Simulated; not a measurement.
Starting structure for the (0001) surface of hcp Zr, top plane shifted to the other hollow (bottom of the slab: a bare face, its two planes held).

```xyz
6
Lattice="3.2325 0.0000 0.0000 -1.6162 2.7994 0.0000 0.0000 0.0000 29.5000" Properties=species:S:1:pos:R:3 pbc="T T T"
Zr     1.6162     0.9331     8.0290
Zr     0.0000     1.8663    10.6141
Zr     1.6162     0.9331    13.1991
Zr     0.0000     1.8663    15.7841
Zr     1.6162     0.9331    18.3691
Zr     0.0000     0.0000    21.4710
```

These are PBE (plane waves to 420 eV, PAW) values and carry that method's errors.

Model: 6-atom slab, 13.4 Å thick at the start, 13x13x1 mesh, Fermi-Dirac 0.1 eV, dipole correction, 2 atoms held, the rest relaxed; held to the start's symmetry, so lower structures may exist; no spin, no spin-orbit, no U. Held atoms (counted from 1): 1, 2.

### Question
Which atoms move most when this structure relaxes, how far, and what energy is gained?

### Answer
the energy falls by 0.41 eV. It is one candidate, not shown to be the stable structure of the face. Moves over a fifth of the largest (Å, atoms counted from 1):

```csv
atom,Δx,Δy,Δz
Zr6,0.00,0.00,-0.58
```

Path of the relaxation:

```
step  E − E_final (eV)  largest force component (eV/Å)
----  ----------------  ------------------------------
1                0.409                           0.926
2                0.157                           0.726
3                0.016                           0.214
4                0.004                           0.148
5                0.000                           0.007
6                0.000                           0.007
```
